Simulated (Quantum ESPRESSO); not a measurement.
# How far to go with the k-point mesh: ZrO2 (I4mm, 3 atoms in the cell)

```yaml
crystal:
  lattice:
    - [0.00000, 2.55773, 2.55773]
    - [2.55773, 0.00000, 2.55773]
    - [2.55773, 2.55773, 0.00000]
  atoms:
    - { symbol: Zr, position: [0.00977, 0.00977, 0.99023] }
    - { symbol: O, position: [0.25000, 0.25000, 0.25000] }
    - { symbol: O, position: [0.75000, 0.75000, 0.75000] }
```

Computed with PBE, SSSP 1.1.2 efficiency (PBE) pseudopotentials (plane waves; Quantum ESPRESSO).

Base settings: ecutwfc = 55 Ry; ecutrho = 440 Ry; occupations = smearing; smearing = fd; degauss = 0.000734986 Ry; potentials = {Zr: Zr_pbe_v1.uspp.F.UPF, O: O.pbe-n-kjpaw_psl.0.1.UPF}; K_POINTS = automatic 4 4 4 0 0 0; conv_thr = 1e-11 Ry; mixing_beta = 0.4.

The second cell is the first with its lattice scaled by 0.98.

Only quantities that move along the ladder and can be compared are tabulated.

The count of work is k-points × plane waves × bands × iterations; it is no time. 

The starting cell has typed, rounded lattice constants, without a prior relaxation at this level. Its lattice was rescaled by up to half a per cent. One atom was moved a little off its site on purpose.

| K_POINTS | free energy less the last step's (meV/atom) | energy of the compressed cell less the first (meV/atom) | pressure (GPa) | largest difference of a force vector from the last step's (eV/Å) | gap on the mesh (eV) | count of work / last |
|---|---|---|---|---|---|---|
| automatic 2 2 2 0 0 0 | 177.98 | 49.00 | 3.62 | 0.346 | 3.036 | 0.0038 |
| automatic 3 3 3 0 0 0 | 1.31 | 31.56 | -0.19 | 0.022 | 3.850 | 0.0052 |
| automatic 4 4 4 0 0 0 | 0.18 | 31.77 | -0.15 | 0.001 | 3.308 | 0.012 |
| automatic 5 5 5 0 0 0 | -0.05 | 31.82 | -0.16 | 0.000 | 3.499 | 0.016 |
| automatic 6 6 6 0 0 0 | 0.01 | 31.80 | -0.15 | 0.000 | 3.308 | 0.028 |
| automatic 7 7 7 0 0 0 | -0.02 | 31.84 | -0.15 | 0.000 | 3.395 | 0.035 |
| automatic 8 8 8 0 0 0 | 0.00 | 31.84 | -0.15 | 0.000 | 3.308 | 0.052 |
| automatic 9 9 9 0 0 0 | 0.00 | 31.83 | -0.15 | 0.000 | 3.358 | 0.060 |
| automatic 10 10 10 0 0 0 | 0.00 | 31.84 | -0.15 | 0.000 | 3.308 | 0.089 |
| automatic 11 11 11 0 0 0 | 0.00 | 31.83 | -0.15 | 0.000 | 3.341 | 0.12 |
| automatic 12 12 12 0 0 0 | 0.00 | 31.82 | -0.15 | 0.000 | 3.308 | 0.15 |
| automatic 13 13 13 0 0 0 | 0.00 | 31.83 | -0.15 | 0.000 | 3.331 | 0.17 |
| automatic 14 14 14 0 0 0 | 0.00 | 31.83 | -0.15 | 0.000 | 3.308 | 0.21 |
| automatic 16 16 16 0 0 0 | 0.00 | 31.83 | -0.15 | 0.000 | 3.308 | 0.33 |
| automatic 20 20 20 0 0 0 | 0.00 | 31.83 | -0.15 | 0.000 | 3.308 | 0.56 |
| automatic 24 24 24 0 0 0 | 0.00 | 31.83 | -0.15 | 0.000 | 3.308 | 1.0 |

Coarsest K_POINTS that holds the pressure within 0.05 GPa of the last step, with all finer ones: automatic 3 3 3 0 0 0, at 0.0052 of the last step's count of work; the step before is off by 3.8 GPa.

Coarsest K_POINTS that holds the energy of the compressed cell less the first within 1 meV/atom of the last step, with all finer ones: automatic 3 3 3 0 0 0, at 0.0052 of the last step's count of work; the step before is off by 17 meV/atom.

Coarsest K_POINTS that holds the forces within 0.02 eV/Å of the last step, with all finer ones: automatic 4 4 4 0 0 0, at 0.012 of the last step's count of work; the step before is off by 0.022 eV/Å.

The energy difference between the two cells stays within 1 meV/atom of the last step's from automatic 3 3 3 0 0 0 on, the total only from automatic 4 4 4 0 0 0 on: much of the error is common to both cells and cancels.

The gap on the mesh jumps up and down from mesh to mesh; it is no smooth measure of convergence.
